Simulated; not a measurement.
Take CsPbCl3 in the cubic perovskite structure (space group Pm-3m, No. 221; a = 5.6188 Å) as the base.

Now apply this change: a negative pressure, −2 GPa.

Levels (PAW): PBEsol (420 eV, no SOC); PBEsol+SOC (420 eV, noncollinear with spin-orbit coupling).

The geometry is relaxed with PBEsol.

```
Quantity                   Value
----------------  --------------
PBEsol hole mass  0.23 mₑ (at R)
PBEsol band gap          2.22 eV
PBEsol pressure        -2.00 GPa
```

With PBEsol+SOC at the same geometry, the electron mass amounts to 0.19 mₑ (at R); the hole mass goes from 0.23 mₑ (at R) to 0.19 mₑ (at R); the band gap shrinks by 1.22 eV (2.22 eV → 1.00 eV); the pressure drops by 0.07 GPa, from -2.00 GPa to -2.07 GPa.

Single points use the geometry relaxed with PBEsol. Differences between runs with and without spin-orbit coupling are approximate. Spin-orbit coupling, missing from the scalar runs, can matter with Pb. Load acts through the strain it causes; cell and atoms are relaxed under it. Effective masses come from finite differences of ±0.01 Å⁻¹. No phonon test of stability was made. Many cubic perovskites are stable only at high temperature; tilts and polar distortions were not tested. This is not the structure that CsPbCl3 has at room temperature and ambient pressure.
